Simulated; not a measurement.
Input and output of a self-consistent single point for TiHg (P4mm, 2 atoms in the cell) (unnamed code).

Computed with PBEsol, default PAW files made with PBE (plane waves; the unnamed code).

```
TiHg
1.0
    3.02460     0.00000     0.00000
    0.00000     3.02460     0.00000
    0.00000     0.00000     4.11345
Ti Hg
1 1
Direct
  0.50000   0.50000   0.51216
  0.00000   0.00000   0.00000
```
Moments meant for the start (each program seeds them in its own way; μB, in the order of the atoms Ti Hg): 1.0 0.0.

Reference input (self-consistent single point, DFT, PBEsol, plane waves, default PAW files made with PBE): basis.ecutwfc = 420 eV; kpoints.mp_grid.grid = 9 9 7; hamiltonian.xc = pbesol; hamiltonian.pseudopotentials = {kind: paw} (the program's default PAW files); magnetization.spin_polarized = true; scf.occupations.method = fermi_dirac; scf.occupations.width = 0.1 eV. This run's input differs from it in these lines:

Unnamed-code input:
```diff
@@ -10,3 +10,3 @@
 basis:
-  ecutwfc: 420.0
+  ecutwfc: 1010.0
 kpoints:
```

The program printed (abridged):

```
SCF iter   1: F=—  HF=-16142.925522 eV  |F-HF|=—  |Δ(HF+E_count)|=         —  Δρ=4.65e-2 (↑4.65e-2 ↓4.06e-2)  dr2=2.72e0  dr2_m=2.53e-1  M=0.327 μB ∫|m|=0.334 μB  β_m=0.30  ethr=3.10e-3  ⟨swp⟩=4.1  Hψ=9157  notcnv=0
Mixer restart at iter 1: flushing history
all-band conjugate gradients solve this SCF's bands
preconditioner: auto → Kerker (q_TF=auto, 2.656 Å⁻¹)
spin=Collinear: Kerker preconditioning applied to the charge; magnetization (m = ρ↑ − ρ↓) channel mixes plain (no charge-response kernel on spin).
   [... lines left out ...]
SCF iter  11: F=—  HF=-16142.190426 eV  |F-HF|=—  |Δ(HF+E_count)|=   2.77e-8  Δρ=6.49e-6 (↑6.49e-6 ↓5.03e-6)  dr2=6.94e-8  dr2_m=8.46e-10  M=0.497 μB ∫|m|=0.501 μB  β_m=1.00  ethr=1.21e-9  ⟨swp⟩=2.0  Hψ=4383  notcnv=0
SCF iter  12: F=-16142.190426 eV  HF=-16142.190426 eV  |F-HF|=9.22e-10  |Δ(HF+E_count)|=   6.78e-9  Δρ=1.50e-6 (↑1.23e-6 ↓1.50e-6)  dr2=2.63e-9  dr2_m=3.79e-11  M=0.497 μB ∫|m|=0.501 μB  ethr=2.17e-10  ⟨swp⟩=2.0  Hψ=7802  notcnv=0
SCF 1 converged in 12 iterations: F = -16142.190426 eV  dr2 = 2.63e-9
Magnetization: 0.4970 μB (16.2485 up, 15.7515 down)
Absolute magnetization: 0.5016 μB (∫|ρ↑−ρ↓|, with the PAW one-centre terms)
Spin contamination: 0.0115 ħ² per cell (⟨S²⟩ above its minimum at these occupations)
Per-site moments (μB) at R_I (Å): [(0.39366847464621135, 1.2097612121156973), (0.008945876290998358, 1.2097612121156973)]
Free energy (F): -16142.190426 eV
Internal energy: -16142.111937 eV  (E = F + TS)
E sigma→0 (E₀):  -16142.151182 eV
Entropy (-TS):   -0.078489 eV (-39.244 meV/atom)
Fermi energy:    15.904652 eV
--- Forces (eV/Å), atoms counted from 1 ---
  atom   1  Ti    -0.00000000     0.00000000    -0.22734646
  atom   2  Hg     0.00000000     0.00000000     0.22734458
--- Stress (GPa, compression-positive) ---
       -4.921236       0.000000      -0.000000
        0.000000      -4.921236       0.000000
       -0.000000       0.000000      -5.904264
  P = ⅓ Tr σ = -5.2489 GPa (-52.489 kbar)
  The stress holds the Pulay correction. Without it, at fixed plane waves, as pw.x and ABINIT print it: P = -5.2510 GPa
```

The run converged in 12 iterations. Against the reference run the free energy goes down by 1.6 meV/atom, the pressure moves little (-5.24 to -5.25 GPa), the largest force stays at 0.227 eV/Å and the size of the net moment stays at 0.25 μB/atom.

The starting cell comes from a database of computed structures (which also holds hypothetical and non-ambient phases and stackings), without a prior relaxation at this level. Its lattice was rescaled by up to half a per cent. One atom was moved a little off its site on purpose. With one magnetic atom in the cell only a parallel order is possible. The unnamed code's pressure includes its estimate of the finite-basis (Pulay) stress.

Cost on one core of a shared machine: roughly 40 s.
